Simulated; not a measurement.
Structures of equal composition on the (110) surface of germanium: Sn on one of 2 atoms of the third shell, no caps; Sn on one of 2 atoms under the surface, no caps. The slabs share one bottom face, and each structure is named by its start. These are constructed structures in small cells; real faces may alloy, dewet or reconstruct in larger ones, and not all known structures of the face are among them. Slabs of seven atomic layers with H below, the middle layer held fixed, Fermi-Dirac smearing of 0.025 eV. Bottom of the slabs: built like the top, H on every dangling bond, free. Relaxed from the named starts with such symmetry as they have, on meshes of like density; energies extrapolated to zero smearing; no spin-orbit coupling, no U. Spin-polarised runs, if any, are marked in brackets, and their order is one that fits the cell; the others ran without spin. Where a second, spin-polarised start was run, the lower counts.

Computed with PBE (plane waves to 420 eV, PAW).

### Question
Order them by energy per 1x1 cell (lowest first) at the level PBE.

### Answer
Sn on one of 2 atoms under the surface, no caps (0.000 eV (like top atoms buckled by 1.0 Å), no gap over 0.04 eV on the mesh), Sn on one of 2 atoms of the third shell, no caps (0.220 eV (like top atoms buckled by 0.8 Å), no gap over 0.04 eV on the mesh)
